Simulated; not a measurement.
**AlN (model structure, started from the GeS type, Fm-3m, No. 225, 8 atoms in the cell): cohesive energy by level of theory**

No measured value is used here.

```
level (code)           value (eV/atom)  cell (Å³/atom)
---------------------  ---------------  --------------
LDA                      6.52            8.07
PBE                      5.56            8.43
PBE-D3(BJ)               5.90            8.21
r²SCAN                   5.65            8.23
r²SCAN+rVV10             5.80            8.20
```

Each level is taken at its own relaxed cell. Cutoffs differ between the levels. The program's density-functional and Hartree–Fock values are scalar-relativistic unless marked +SOC, with PAW data made under PBE.

A model structure was made by putting elements into a prototype or built by hand; it is no filed structure, need not be a known phase, and can be a saddle point held by its symmetry.

The program is a quantum-chemistry and plane-wave code.
